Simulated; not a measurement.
This concerns the surface energy of the ZrSiS(001) slab, the mean of its two faces. Reaction: 2 ZrSiS (P4/nmm) → cell A.

Cell A: a slab of ZrSiS (P4/nmm) cut along (001), 6 atoms, square cell of 3.55 Å (12.6 Å²), symmetry P4/nmm within 0.02 Å, 6.3 Å thick under 16 Å of vacuum, in-plane vectors held at the crystal's; planes from bottom to top: S | Zr | Si2 | Zr | S; all atoms within 0.5 Å of the crystal's sites, in a cell too small to show a reconstruction; the host is a cell whose start was taken from, or built on, an entry of a structure database, and that this text hasn't matched to a measured one; spin state with PBE: run without spin, k-point mesh 8×8×1.
```xyz
6
Lattice="3.5526 0.0000 0.0000 0.0000 3.5526 0.0000 0.0000 0.0000 22.1480" Properties=species:S:1:pos:R:3 pbc="T T T"
Zr     0.0000     1.7763     8.8986
Zr     1.7763     0.0000    13.2494
Si     0.0000     0.0000    11.0740
Si     1.7763     1.7763    11.0740
S      1.7763     0.0000     7.9309
S      0.0000     1.7763    14.2171
```

Reference: ZrSiS (P4/nmm), 6 atoms in the cell, the relaxed perfect crystal repeated, atoms not moved again; this is a cell whose start was taken from, or built on, an entry of a structure database, and that this text hasn't matched to a measured one, k-point mesh 8×8×4 on the run's own vectors.

Computed with an electronic-structure code (plane waves, PAW), the program's default PAW set, cutoff 420 eV. The structures are at rest with PBE, within the held lattices. Neutral cells; Fermi-Dirac smearing of at most 0.05 eV in the solids, energies taken to zero width. A dispersion term (D3(BJ), or D4 for r2SCAN) was computed beside these levels and is taken off wherever the name lacks it. Nuclei at rest; no vibrational terms. The structures are the rest points that the relaxations reached, not proven lowest. No correction for cell size.

Task: Predict the value from PBE.

Result: 0.27 J/m², for 2 ZrSiS (P4/nmm) → cell A.

The program is a first-principles code.
